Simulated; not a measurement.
## BaAg2GeS4: response to strain

Base system: BaAg2GeS4 (space group I-42m, No. 121; a = 6.726 Å, c = 8.050 Å).

Strains are applied to the cell and any free atomic positions relax.

Calculations: PBEsol/PAW, no spin-orbit coupling.

Notes on the quantities. energy relative to the base: free energy F.

```json
[
 {"isotropic strain (%)": "-3", "energy relative to the base (meV/atom)": "38.5"},
 {"isotropic strain (%)": "-2.25", "energy relative to the base (meV/atom)": "21.0"},
 {"isotropic strain (%)": "-1.5", "energy relative to the base (meV/atom)": "?"},
 {"isotropic strain (%)": "-0.75", "energy relative to the base (meV/atom)": "2.2"},
 {"isotropic strain (%)": "0", "energy relative to the base (meV/atom)": "0.0"}
]
```

Fit ΔE = Aε² + Bε³ (ε in %) to the rows shown and predict the withheld row.

Least squares on the printed values gives A = 3.76 and B = -0.17 meV/atom (largest residual 0.0 meV/atom); this predicts 9.0 meV/atom, and the run gives 9.1 meV/atom, in agreement.

No phonon test of stability was made.
